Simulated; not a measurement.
Step 2 of the relaxation of Ga vacancy + 3 H in zinc-blende GaN, charge 0: positions (Å) and forces (eV/Å). Method: PBE, PAW (plane waves to 420 eV). 2×2×2 shifted k-points, no spin polarisation. The relaxation began from host sites, with small random moves. Other starts of this defect can end lower.

```
66
Lattice="9.0971 0.0000 0.0000 0.0000 0.0000 -9.0971 0.0000 9.0971 0.0000" Properties=species:S:1:pos:R:3:forces:R:3 pbc="T T T"
Ga    -0.0167     2.2753    -2.2879    0.6579    0.4874   -0.2518
Ga     2.2995     2.2738    -0.0237   -0.1021    0.3173   -0.0496
Ga     2.3179     0.0033    -2.3154   -0.4441    0.1616    0.3633
N      1.1477     3.4354    -1.1524   -0.2728   -0.6124    0.3100
N      1.1273     1.1285    -3.3994    0.1860    0.0852   -0.1111
N      3.4342     1.1398    -1.1513   -0.3205   -0.2371    0.1940
N      3.4179     3.4134    -3.4135   -0.0906   -0.0706    0.0241
Ga     0.0102     4.5522     0.0113   -0.0710    0.0168   -0.2168
Ga    -0.0178     6.8160    -2.3010   -0.0229   -0.5176    0.1161
Ga     2.2788     6.7890     0.0323    0.1258   -0.1754   -0.2455
Ga     2.2671     4.5396    -2.2739    0.2491    0.1938   -0.2209
N      1.1871     7.8879    -1.1923    0.4679    0.0363   -0.2418
N      1.1467     5.6767    -3.4104   -0.1382    0.1505   -0.0297
N      3.4124     5.6764    -1.1545   -0.0876    0.1198    0.2984
N      3.4166     7.9616    -3.4128    0.1441   -0.2269   -0.0979
Ga     0.0098     0.0041    -4.5768   -0.2972    0.0138    0.3837
Ga    -0.0349     2.3005    -6.8247    0.2362   -0.0599    0.9139
Ga     2.2782     2.2758    -4.5529   -0.1579    0.0342    0.0938
Ga     2.3056    -0.0320    -6.8004   -0.0237    0.1936    0.3103
N      1.1466     3.4233    -5.6793   -0.1935   -0.1846   -0.0321
N      1.2028     1.2183    -7.8695   -0.4303   -0.9174   -0.5860
N      3.4220     1.1464    -5.6749   -0.0216   -0.1985   -0.1153
N      3.4150     3.4132    -7.9594   -0.0047   -0.1508   -0.0843
Ga    -0.0009     4.5521    -4.5461    0.0471   -0.0503   -0.0397
Ga    -0.0206     6.8159    -6.8577   -0.2685    0.8054   -0.0404
Ga     2.2783     6.8179    -4.5508   -0.1163    0.0100   -0.0364
Ga     2.2809     4.5429    -6.8211   -0.0048   -0.0295    0.1512
N      1.1267     7.9709    -5.6697    0.3303   -0.3849   -0.3730
N      1.1323     5.6666    -7.9317    0.2785    0.0652   -0.3179
N      3.4126     5.6904    -5.6935    0.0737   -0.0321    0.0634
N      3.4138     7.9510    -7.9698   -0.0237    0.0924    0.0534
Ga     4.5586    -0.0020     0.0003    0.2601   -0.1047   -0.0734
Ga     4.5429     2.2731    -2.2756    0.3036    0.1984   -0.1935
Ga     6.7804     2.3240     0.0128    0.2186   -0.2493    0.1308
Ga     6.7849    -0.0534    -2.3064    0.1211    0.4643    0.0496
N      5.6797     3.4199    -1.1396   -0.1405    0.1315   -0.1091
N      5.6854     1.1469    -3.4185   -0.0568   -0.2120    0.1126
N      7.9024     1.2296    -1.2113   -1.1620    0.0012   -0.3390
N      7.9529     3.4092    -3.4126    0.0186    0.1222    0.0019
Ga     4.5446     4.5559     0.0004    0.0933    0.0814   -0.0118
Ga     4.5599     6.8209    -2.2643   -0.2018   -0.2016   -0.2008
Ga     6.8850     6.8240     0.0190   -0.2808    0.6701    0.3025
Ga     6.8156     4.5582    -2.2848    0.1215    0.0447    0.1771
N      5.6875     7.9278    -1.1522    0.0256    0.3500    0.3892
N      5.6800     5.6891    -3.4250    0.0487   -0.0075    0.1232
N      7.9499     5.6962    -1.1078    0.4296   -0.5229   -0.7374
N      7.9521     7.9311    -3.4209    0.1756    0.4870   -0.0296
Ga     4.5518    -0.0009    -4.5453    0.1573    0.0535   -0.1871
Ga     4.5591     2.2799    -6.8137    0.0287   -0.1156   -0.1066
Ga     6.8283     2.2646    -4.5580   -0.1717    0.1926    0.1252
Ga     6.8443    -0.0536    -6.8554    0.5662    0.1816   -0.2712
N      5.6915     3.4162    -5.6874   -0.0036   -0.0015    0.0417
N      5.7022     1.1363    -7.9569   -0.2531    0.0618   -0.0646
N      7.9483     1.1436    -5.6615    0.1817   -0.1660   -0.5736
N      7.9819     3.4133    -7.9456   -0.5089    0.1664   -0.3912
Ga     4.5511     4.5480    -4.5472   -0.0440    0.0268   -0.1130
Ga     4.5644     6.8178    -6.8269    0.0832   -0.0407    0.0192
Ga     6.8241     6.8204    -4.5581   -0.1204   -0.0937   -0.2237
Ga     6.8224     4.5629    -6.8172    0.0228    0.0221    0.0082
N      5.6881     7.9667    -5.6934   -0.2048   -0.1251    0.2391
N      5.6960     5.6868    -7.9709   -0.1738   -0.1448    0.0665
N      7.9673     5.6856    -5.6799   -0.0654   -0.1328    0.0458
N      7.9937     7.9756    -8.0036    0.0137   -0.0684    0.4484
H      0.5576    -0.6946    -0.5694   -0.1055   -0.0543    0.1157
H      0.5447     0.5353     0.7561    0.5719    0.6142    0.4459
H     -0.7126     0.6067    -0.5858    0.3467   -0.5620    0.5969
```

The cell's energy here lies 0.29 eV above the relaxed end, reached after 5 steps.
